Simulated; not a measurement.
For ZnS (P3m1, No. 156, 36 atoms in the cell; start mp-557026; a measured phase of this formula has another space group), PBEsol (PAW) gives:

```
Property                              Result
------------------------------  ------------
equilibrium lattice constant a       3.786 Å
c axis length                       55.710 Å
cohesive energy                 3.30 eV/atom
band gap                             2.10 eV
```

**Question.** What does r²SCAN (plane waves, PAW) give for the same quantities?

**Answer.** 
- lattice constant a: 3.810 Å (rises by 0.6 %)
- lattice parameter c: 56.049 Å (goes up by 0.6 %)
- cohesive energy: 3.19 eV/atom (decreases by 0.11 eV/atom)
- band gap: 2.72 eV (rises by 0.62 eV)

Changes are worked out from the printed values.

Unless a cell is named, each level is at its own relaxed cell.

Density-functional gaps are differences of (generalised) Kohn–Sham levels.

Caveats: the relaxation could not lower the start's symmetry, so the cell can be a saddle point above a distorted one (PBEsol, r²SCAN). The program's density-functional and Hartree–Fock values are scalar-relativistic unless marked +SOC, with PAW data made under PBE.

A start named mp-… is a Materials Project structure, which need not be a measured phase.
